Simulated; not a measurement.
Seebeck coefficient (μV/K, mean over directions) of n-type PbI2 (R-3m) against carrier density, the program with r2SCAN+D4 with spin-orbit coupling, rigid bands. Computed gap 1.83 eV; densities at which minority carriers matter at this gap, or further valleys turn the trend, are left out. Conductivity mass 0.49 mₑ (harmonic mean over directions), N_c = 1.8e19 cm⁻³ at 300 K.

| electron density | 300 K | 500 K |
|---|---|---|
| 1e16 cm⁻³ | -841 | -903 |
| 1e17 cm⁻³ | -643 | -705 |
| 1e18 cm⁻³ | … | … |
| 3e18 cm⁻³ | -351 | -412 |
| 1e19 cm⁻³ | -251 | -309 |
| 3e19 cm⁻³ | -163 | … |
| 1e20 cm⁻³ | -75 | -122 |
| 3e20 cm⁻³ | -31 | -84 |

**Question.** Fill in the missing entries.

**Answer.** 
- 1e18 cm⁻³, 300 K: -445
- 1e18 cm⁻³, 500 K: -506
- 3e19 cm⁻³, 500 K: -217

Rigid bands with a gap fixed in temperature, one relaxation time for all states, no polarons or phonon drag, and whether or not such doping can be reached. Geometry: cell and atoms relaxed with r2SCAN+D4.

Formula and space group known from diffraction (Crystallography Open Database), not checked to be the room-temperature form: PbI2 (R-3m).
